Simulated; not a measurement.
# CdTe under a change: isotropic strain −1.50 %

The parent structure is CdTe in the zinc blende structure (space group F-43m, No. 216; a = 6.619 Å).

Now apply this change: every lattice vector is shortened by 1.50 %, atoms relaxed at fixed cell.

All numbers come from DFT with PBE, PAW potentials and a 420 eV plane-wave cutoff, no SOC, earlier PAW set. k-mesh 9×9×9 (Γ-centred); smearing 0.05 eV (Fermi–Dirac).

```tsv
quantity	base	changed	shift
energy relative to the base (free energy F)	0 meV/atom	+8.6 meV/atom	+8.6 meV/atom
pressure	0.00 GPa	1.78 GPa	+1.775 GPa
band gap	0.58 eV	0.72 eV	+0.134 eV
gap character	direct at Γ	direct at Γ	–
mean gap deformation potential ΔEg/Δln V	–	-3.0 eV	–
width of the top valence band	1.94 eV	2.12 eV	+0.18 eV
electron mass (principal values)	0.053 mₑ (at Γ)	0.061 mₑ (at Γ)	–
hole mass (degenerate bands, along [100])	0.053, 0.57, 0.57 mₑ (at Γ)	0.062, 0.53, 0.53 mₑ (at Γ)	–
valley order (the lowest conduction-band minima on the path, energy above the VBM, named in the base's zone)	Γ 0.58 eV; L along ⟨111⟩ 1.76 eV	Γ 0.72 eV; L along ⟨111⟩ 1.81 eV	–
```

With Te present, leaving out spin-orbit coupling can change the band edges. Masses are band curvatures over ±0.01 Å⁻¹ around the edge. One number stands for values within 4 % of each other. Stability against distortions was not tested.
